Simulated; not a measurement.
# A computed series for BaTiO3: response to strain

The parent structure is BaTiO3 in the cubic perovskite structure (space group Pm-3m, No. 221; a = 4.019 Å). Axes: x, y, z lie along the cube axes.

Strains are applied to the cell and any free atomic positions relax.

The values are results of PBE (plane waves to 420 eV, PAW, no SOC), not measurements.

Notes on the quantities. energy relative to the base: free energy F.

```json
[
 {"case": "base", "smallest direct gap": "1.90 eV", "energy relative to the base": "0 meV/atom", "band gap": "1.78 eV", "volume per atom": "12.99 Å³"},
 {"case": "tensor shear ε_xy = +1.00 %", "smallest direct gap": "1.81 eV", "energy relative to the base": "+1.9 meV/atom", "band gap": "1.73 eV", "volume per atom": "12.98 Å³"},
 {"case": "tensor shear ε_xy = +1.67 %", "smallest direct gap": "1.74 eV", "energy relative to the base": "+5.4 meV/atom", "band gap": "1.70 eV", "volume per atom": "12.98 Å³"},
 {"case": "tensor shear ε_xy = +0.33 %", "smallest direct gap": "1.87 eV", "energy relative to the base": "+0.2 meV/atom", "band gap": "1.77 eV", "volume per atom": "12.99 Å³"},
 {"case": "tensor shear ε_xy = +1.33 %", "smallest direct gap": "1.78 eV", "energy relative to the base": "+3.4 meV/atom", "band gap": "1.71 eV", "volume per atom": "12.98 Å³"},
 {"case": "tensor shear ε_xy = +2.00 %", "smallest direct gap": "1.71 eV", "energy relative to the base": "+7.7 meV/atom", "band gap": "1.68 eV", "volume per atom": "12.98 Å³"},
 {"case": "tensor shear ε_xy = +0.67 %", "smallest direct gap": "…", "energy relative to the base": "…", "band gap": "…", "volume per atom": "12.99 Å³"}
]
```

What belongs in the blanks?


- tensor shear ε_xy = +0.67 %, smallest direct gap: 1.84 eV
- tensor shear ε_xy = +0.67 %, energy relative to the base: +0.8 meV/atom
- tensor shear ε_xy = +0.67 %, band gap: 1.75 eV

No phonon test of stability was made. The final runs are not spin-polarised. Many cubic perovskites are stable only at high temperature; tilts and polar distortions were not tested. This is not the structure that BaTiO3 has at room temperature and ambient pressure.

The program is a quantum-chemistry and plane-wave code.
